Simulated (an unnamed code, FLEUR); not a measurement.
A FLEUR input for a self-consistent single point of Cl₂ (Cmce, 4 atoms in the cell) (DFT, PBE, all-electron FLAPW (FLEUR), scalar-relativistic valence):

Input of the input generator:

```
Cl2 crystal
&input film=f /
3.1678910000 -1.9967630000 0.0000000000
3.1678910000 1.9967630000 0.0000000000
0.0000000000 0.0000000000 8.1544790000
1.8897261246
1.0 1.0 1.0

4
17 0.8854800000 0.1145200000 0.6047500000
17 0.1145200000 0.8854800000 0.3952500000
17 0.6145200000 0.3854800000 0.1047500000
17 0.3854800000 0.6145200000 0.8952500000

&comp jspins=1 /
&kpt div1=9 div2=9 div3=4 gamma=t /
&end /
```

```xml
<?xml version="1.0" encoding="UTF-8" standalone="no"?>
<fleurInput fleurInputVersion="0.39">
   <comment>
      Cl2 crystal                                                                                         
   </comment>
   <calculationSetup>
      <cutoffs Kmax="4.6" Gmax="18.4" GmaxXC="18.4" numbands="0"/>
      <scfLoop itmax="100" minDistance="0.00001" maxIterBroyd="25" imix="Anderson" alpha="0.05" precondParam="0.0" spinf="2.0"/>
      <coreElectrons ctail="T" frcor="F" kcrel="0" coretail_lmax="0"/>
      <xcFunctional name="pbe" relativisticCorrections="F"/>
      <magnetism jspins="1"/>
      <soc l_soc="F" theta="0.0" phi="0.0" spav="F"/>
      <expertModes spex="0" secvar="F"/>
      <geometryOptimization l_f="T" forcealpha="1.0" forcemix="BFGS" epsdisp="0.00001" epsforce="0.00001"/>
      <ldaU l_linMix="F" mixParam="0.05" spinf="1.0"/>
   </calculationSetup>
   <cell>
      <bzIntegration valenceElectrons="28.0" mode="hist" fermiSmearingEnergy="0.00183747">
         <kPointListSelection listName="default-1"/>
         <!-- k-points included here -->
         <xi:include xmlns:xi="http://www.w3.org/2001/XInclude" href="kpts.xml"> </xi:include>
      </bzIntegration>
      <!-- symmetry operations included here -->
      <xi:include xmlns:xi="http://www.w3.org/2001/XInclude" href="sym.xml"> </xi:include>
      <bulkLattice scale="1.0">
         <bravaisMatrix>
            <row-1>    5.9864463825852186    -3.7733352057346696     0.0000000000000000</row-1>
            <row-2>    5.9864463825852186     3.7733352057346696     0.0000000000000000</row-2>
            <row-3>    0.0000000000000000     0.0000000000000000    15.4097319988020836</row-3>
         </bravaisMatrix>
      </bulkLattice>
   </cell>
   <atomSpecies>
      <species name="Chlorine (Cl)" element="Cl" atomicNumber="17">
         <mtSphere radius="1.74" gridPoints="603" logIncrement="0.019"/>
         <atomicCutoffs lmax="8" lnonsphr="6"/>
         <electronConfig flipSpins="F">
            <coreConfig>(1s1/2) (2s1/2) (2p1/2) (2p3/2)</coreConfig>
            <valenceConfig>(3s1/2) (3p1/2) (3p3/2)</valenceConfig>
            <stateOccupation state="(3p1/2)" spinUp="0.8333333333333" spinDown="0.8333333333333"/>
            <stateOccupation state="(3p3/2)" spinUp="1.6666666666667" spinDown="1.6666666666667"/>
         </electronConfig>
         <energyParameters s="3" p="3" d="3" f="4"/>
      </species>
   </atomSpecies>
   <atomGroups>
      <atomGroup species="Chlorine (Cl)">
         <relPos label="                   1">-.1145200000 .1145200000 -.3952500000</relPos>
         <relPos label="                   2">.1145200000 -.1145200000 .3952500000</relPos>
         <relPos label="                   3">-.3854800000 .3854800000 .1047500000</relPos>
         <relPos label="                   4">.3854800000 -.3854800000 -.1047500000</relPos>
         <force calculate="T" relaxXYZ="TTT"/>
      </atomGroup>
   </atomGroups>
   <output dos="F" band="F" slice="F">
      <checks vchk="F" cdinf="F"/>
      <bandDOS minEnergy="-.5*Htr" maxEnergy="0.5*Htr" sigma="0.015" storeEVData="T"/>
      <vacuumDOS vacdos="F" integ="F" star="F" nstars="0" locx1="0.0" locy1="0.0" locx2="0.0" locy2="0.0" nstm="0" tworkf="0.0"/>
      <unfoldingBand unfoldBand="F" supercellX="1" supercellY="1" supercellZ="1"/>
      <plotting iplot="0" polar="F">
         <plot TwoD="T" vec1="  1.0  0.0  0.0" vec2="  0.0  1.0  0.0" vec3="  0.0  0.0  1.0" zero="  0.0  0.0  0.0" file="plot"/>
      </plotting>
      <chargeDensitySlicing numkpt="0" minEigenval="0.0" maxEigenval="0.0" nnne="0" pallst="F"/>
      <specialOutput eonly="F"/>
      <magneticCircularDichroism mcd="F" energyLo="-10.0" energyUp="0.0"/>
   </output>
  <!-- We include the file relax.xml here to enable relaxations (see documentation) -->
  <xi:include xmlns:xi="http://www.w3.org/2001/XInclude" href="relax.xml"> <xi:fallback/> </xi:include>
</fleurInput>
```

Q: Give the unnamed-code input for the same structure, mesh, smearing and functional.

A: This is the input that was run; spellings and numerical settings could be chosen otherwise.

Unnamed-code input:
```yaml
crystal:
  lattice:
    - [3.16789100, -1.99676300, 0.00000000]
    - [3.16789100, 1.99676300, 0.00000000]
    - [0.00000000, 0.00000000, 8.15447900]
  atoms:
    - { symbol: Cl, position: [0.88548000, 0.11452000, 0.60475000] }
    - { symbol: Cl, position: [0.11452000, 0.88548000, 0.39525000] }
    - { symbol: Cl, position: [0.61452000, 0.38548000, 0.10475000] }
    - { symbol: Cl, position: [0.38548000, 0.61452000, 0.89525000] }
basis:
  ecutwfc: 420.0
kpoints:
  mp_grid: { grid: [9, 9, 4] }
hamiltonian:
  xc: pbe
  pseudopotentials: { paw: { folder: ./paw }, kind: paw }
scf:
  occupations: { method: fermi_dirac, width: 0.05 }
output:
  forces: true
  eigenvalues: true
  stress: true
```

Basis, cutoffs, solver keys and any potentials are the target program's own. This input uses DFT, PBE, plane waves, PAW files.

The starting cell comes from a database of computed structures (which also holds hypothetical and non-ambient phases and stackings), without a prior relaxation at this level. Its lattice was rescaled by a random factor within 2.5 % of one. For this run, on top of that: lattice scaled by 0.98.
